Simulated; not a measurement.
# A constructed model of the (110) surface of bcc Nb, a pseudomorphic layer of Zr in the host's stacking (bottom of the slab: a bare face, its two planes held)

The numbers are results of PBE (plane waves to 420 eV, PAW), not measurements.

Model: 7-atom slab, 14.8 Å thick at the start, 14x14x1 mesh, Fermi-Dirac 0.1 eV, dipole correction, 2 atoms held, the rest relaxed; symmetry of the start imposed; no spin, no spin-orbit, no U. It is one candidate, not shown to be the stable structure of the face.

The work function of the top face comes out as 4.30 eV and the energy released by relaxation comes out as 0.43 eV per cell. The latter depends on the guessed starting height of the Zr layer, which moved inwards by 0.66 Å, so it is not a property of the surface. The cost is around 5 core-minutes (rough).
